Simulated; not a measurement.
Consider a 16-atom cell of (Zn,Cd,Mg)Se started in the zinc blende structure, site fractions Zn 0.250, Cd 0.375, Mg 0.375, short-range order -0.14 among the nearest mixed sites (0 is random, a negative value favours unlike neighbours), space group Cm at the end. Its start:

```xyz
16
Lattice="-0.0008 6.0230 6.0221 6.0213 0.0000 6.0213 6.0214 6.0223 -0.0001" Properties=species:S:1:pos:R:3 pbc="T T T"
Cd     0.0248    -0.0318     0.0000
Mg     3.0305     2.9963    -0.0198
Cd     3.0106    -0.0318     2.9859
Cd     6.0511     3.0126     2.9809
Mg    -0.0193     3.0160     3.0299
Zn     3.0134     6.0272     3.0350
Mg     2.9894     3.0374     6.0426
Zn     5.9970     6.0272     6.0186
Se     1.5049     1.5859     1.5058
Se     4.4010     4.5611     1.5486
Se     4.4738     1.5503     4.5582
Se     7.4834     4.5611     4.6309
Se     1.5822     4.5279     4.4367
Se     4.5171     7.4413     4.5149
Se     4.5953     4.5279     7.4498
Se     7.5548     7.4177     7.4985
```

The mixing enthalpy is taken against the end members in the zinc blende type (which need not be the stable form of CdSe and MgSe), relaxed in the same cell and mesh.

All values below come from PBE (plane waves to 420 eV, PAW). Scalar-relativistic, without spin–orbit coupling; PBE gaps are too small against experiment. Its k-point mesh 4×4×4, Fermi–Dirac width 0.01 eV.

```csv
end member,weight,volume per atom (Å³)
ZnSe,0.250,23.56
CdSe,0.375,29.73
MgSe,0.375,27.00
```

Problem. Predict the alloy's volume, bond lengths, mixing enthalpy and gap.

Solution. The volume per atom is 27.09 Å³, the Cd–Se bonds is 2.656 Å on average, from 2.639 to 2.679 (12) and the Mg–Se bonds is 2.598 Å on average, from 2.560 to 2.636 (12). The Se–Zn bonds comes out as 2.529 Å on average, from 2.505 to 2.550 (8) and the mixing enthalpy per site of the mixed sublattice is 34 meV. The departure of the mean lattice parameter from Vegard's line is under 0.15 %, inside the noise of the relaxations. The PBE gap over the mesh and listed points off it is 1.21 eV.
